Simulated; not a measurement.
Take Na in the bcc (W type) structure (space group Im-3m, No. 229; a = 4.222 Å) as the base.

The other end (x = 1) is K in the bcc (W type) structure (space group Im-3m, No. 229): 76.33 Å³/atom, gap zero.

All numbers come from r2SCAN, no spin-orbit coupling.

Before the change:

- Volume per atom = 37.63 Å³

Perturbation: K replaces 66.7 % of the Na, ordered in a cell of 3 atoms (starting symmetry I4/mmm) and fully relaxed.

Starting cell:

```
CELL_PARAMETERS angstrom
      0.00000    -5.02459     0.00000
      0.00000     0.00000    -5.02459
      7.53689     2.51230     2.51230
ATOMIC_POSITIONS crystal
  Na 0.00000 0.00000 0.00000
  K  0.33333 0.33333 0.66667
  K  0.66667 0.66667 0.33333
```

Task: Predict the new mixing energy.

Result: The mixing energy amounts to +0.02 eV/atom (to 0.01 eV only: unlike meshes or grids).

Task: Predict the new volume per atom.

Result: The volume per atom goes up by 24.82 Å³, from 37.63 Å³ to 62.45 Å³.

Each cell is one ordered arrangement of few atoms, which overstates ordering effects compared with a random alloy. Stability against distortions was not tested.
